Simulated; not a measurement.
Nb$_{2}$C (space group P-3m1, No. 164; a cell from a computed database, its experimental status unchecked)

```yaml
crystal:
  lattice:
    - [3.13335, 0.00000, 0.00000]
    - [-1.56668, 2.71356, 0.00000]
    - [0.00000, 0.00000, 4.98239]
  atoms:
    - { symbol: Nb, position: [0.66667, 0.33333, 0.74961] }
    - { symbol: Nb, position: [0.33333, 0.66667, 0.25039] }
    - { symbol: C, position: [0.00000, 0.00000, 0.00000] }
```

Calculations: r2SCAN (PAW, spin-orbit coupling left out). Γ-centred 17×17×10 mesh, Fermi–Dirac width 0.05 eV.

The volume per atom is 14.12 Å³ and the density is 7.75 g/cm³. The band gap comes out as zero and the total energy is -3126.889 eV/atom (σ→0; compares only within this code and set-up).

Stability against distortions was not tested. All final runs are without spin polarisation.
